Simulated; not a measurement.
Structure of liquid or glassy (it is in mid-quench) Hf₁₈O₃₆Cu (periodic cell): The frame is taken from the quench, at a set temperature of 2392 K (mean kinetic temperature of the ramp that ends there 2581 K), run with the CHGNet potential and a short-range wall. O atoms were pushed apart under 1.9 Å during the dynamics, to hinder bonds among them. The volume is set by the preparation, not predicted. It is a model cell: composition and starting density were chosen by hand, and all elements were melted together. Levels lie close to the Fermi energy in this frame, and no moments were tried. The stretch lasted under a few ps.

```
CELL_PARAMETERS angstrom
      8.92138     0.00000     0.00000
      0.00000     8.92138     0.00000
      0.00000     0.00000     8.92138
ATOMIC_POSITIONS crystal
  Hf 0.00888 0.55941 0.42081
  Hf 0.89838 0.39920 0.11975
  Hf 0.61721 0.07327 0.67666
  Hf 0.94023 0.10193 0.32205
  Hf 0.34124 0.36942 0.09966
  Hf 0.50344 0.02394 0.28406
  Hf 0.29889 0.06173 0.85939
  Hf 0.11025 0.74306 0.07221
  Hf 0.76880 0.99468 0.05832
  Hf 0.72092 0.68994 0.23996
  Hf 0.27692 0.23157 0.42913
  Hf 0.23756 0.46114 0.77497
  Hf 0.62591 0.38300 0.88828
  Hf 0.18209 0.83167 0.54732
  Hf 0.87392 0.68377 0.79954
  Hf 0.63728 0.33573 0.45916
  Hf 0.35489 0.62074 0.33331
  Hf 0.53874 0.73601 0.58604
  O  0.52501 0.61907 0.20207
  O  0.93788 0.14852 0.08565
  O  0.64442 0.29375 0.67772
  O  0.10910 0.62658 0.86497
  O  0.60576 0.58472 0.48924
  O  0.31731 0.67855 0.61520
  O  0.81213 0.49656 0.33697
  O  0.49039 0.20489 0.88580
  O  0.86015 0.49399 0.92399
  O  0.67516 0.36578 0.11246
  O  0.68336 0.15451 0.27232
  O  0.96420 0.72978 0.57502
  O  0.91553 0.88878 0.21648
  O  0.14685 0.02821 0.37184
  O  0.92414 0.63041 0.14836
  O  0.13602 0.40151 0.56403
  O  0.05131 0.31447 0.30156
  O  0.81119 0.17630 0.50307
  O  0.72774 0.84923 0.71176
  O  0.64270 0.85355 0.40305
  O  0.47965 0.11020 0.50962
  O  0.43846 0.93529 0.74452
  O  0.25215 0.19959 0.68833
  O  0.35612 0.17466 0.19937
  O  0.38726 0.84742 0.41537
  O  0.17291 0.33099 0.97614
  O  0.23271 0.92258 0.02542
  O  0.12533 0.97192 0.71587
  O  0.92009 0.83901 0.94214
  O  0.67995 0.60350 0.79230
  O  0.42668 0.38917 0.37160
  O  0.21453 0.54790 0.16834
  O  0.40885 0.48444 0.89773
  O  0.12383 0.72849 0.33148
  O  0.75965 0.11433 0.86053
  O  0.61595 0.85453 0.12772
  Cu 0.93590 0.02960 0.79001
```

Computed with PBE, scalar-relativistic without spin-orbit coupling (plane waves to 420 eV, PAW). Sampling: the zone centre alone; Fermi-Dirac width 0.1 eV; no spin polarisation, though the count of electrons is odd. One k-point is coarse where levels lie close to the Fermi energy, as here: forces can move by some tenths of an eV/Å on a denser mesh.

Question: What static pressure (without the ions' kinetic part) does the frame have on this sampling and cutoff?

Answer: 5.56 GPa

Question: Which atoms bear the largest forces, and how large is the r.m.s. force component?

Answer: Hf18 (11.05 eV/Å along [0.14, 0.81, 0.57]), O23 (9.13 eV/Å along [0.19, -0.89, -0.42]), Hf11 (6.41 eV/Å along [-0.77, -0.10, 0.63]), Hf3 (6.02 eV/Å along [0.51, -0.64, 0.58]), O48 (5.80 eV/Å along [-0.90, -0.38, -0.20]), Hf14 (5.49 eV/Å along [-0.47, 0.88, -0.04]), O39 (4.90 eV/Å along [-0.26, 0.46, -0.85]), Hf9 (4.64 eV/Å along [0.76, 0.23, -0.61]). The r.m.s. component is 2.03 eV/Å.
